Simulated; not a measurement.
Results of revPBE (PAW) for MgO2H2 (P-3m1, No. 164).

Numerical settings: plane-wave cutoff 520 eV, 12×12×8 k mesh (along the axes of the cell as run), Fermi–Dirac smearing 0.01 eV, scalar-relativistic PAW data made under PBE.

Computed at the level's own relaxed cell.

### Question
Give the computed band gap, lattice parameter a and c axis length.

### Answer

- band gap = 3.59 eV (direct)
- lattice parameter a = 3.226 Å
- c axis length = 5.679 Å

Note: the volume lies 26 % above that of the published cell.

Computing time: about 5 core-minutes (a rough figure).
